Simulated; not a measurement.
Al (Fm-3m), PBE, DFPT electron-phonon coupling, linearised Boltzmann equation: Condition of this run: hydrostatic pressure 100 GPa (the target of the relaxation). phonon-limited resistivity 0.390 μΩ·cm at 300 K, 0.626 μΩ·cm at 400 K, current-weighted mean free path 124 nm, Drude plasma energy 13.65 eV.

Q: Estimate the electronic thermal conductivity at 300 K by the Wiedemann-Franz law (L₀ = 2.44×10⁻⁸ W·Ω/K²).

A: L₀T/ρ = 2.44×10⁻⁸ × 300/(0.390×10⁻⁸) = 1880 W/(m·K). Inelastic scattering puts the true Lorenz number somewhat under L₀ near and below the Debye temperature.

Q: What temperature coefficient of resistance follows, and how does it compare with 1/T?

A: (ρ₄₀₀ − ρ₃₀₀)/(100 K × ρ₃₀₀) = 6.05×10⁻³ K⁻¹, against 1/T = 3.33×10⁻³ K⁻¹ for a resistivity proportional to T. It lies higher because phonons are still being populated at 300 K; impurities would add a constant and lower it.

Q: What is the classical skin depth at 100 GHz (nonmagnetic, μ₀ = 1.257×10⁻⁶ H/m)?

A: δ = √(ρ/(π f μ₀)) = 99.4 nm. The mean free path of 124 nm is longer than this, so the classical formula no longer holds: the skin effect is anomalous, and 99.4 nm is only a formal value.

A metal at this level (no band gap). Only scattering by harmonic phonons is included (no impurities, grain boundaries, electron-electron scattering or thermal expansion). Spin-orbit coupling is left out. The run warned that the eigensolver left some states short of its tolerance. Halving the electron mesh (40x40x40) moves the resistivity by up to 1 % at 300 K, the mean free path by up to 2 %. Smearing 0.20 eV; phonons on a 7x7x7 q mesh, which this run doesn't test.
